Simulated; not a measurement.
Results of RPBE (PAW) for antifluorite Na2O.

Settings: plane-wave cutoff 520 eV, 10×10×10 k mesh, Fermi–Dirac smearing 0.01 eV, scalar-relativistic PAW data made under PBE.

The cell is scaled about its equilibrium volume:

```csv
V (Å³/atom),P (GPa),direct gap at Γ (eV)
14.471,2.78,2.060
14.779,1.75,1.979
15.087,0.81,1.901
15.395,-0.03,1.827
15.703,-0.78,1.757
16.011,-1.46,1.689
16.319,-2.08,1.624
```

A straight line through the gaps at Γ against ln V gives a volume deformation potential dE_g(Γ)/d ln V of -3.6 eV: the gap at Γ widens under compression.
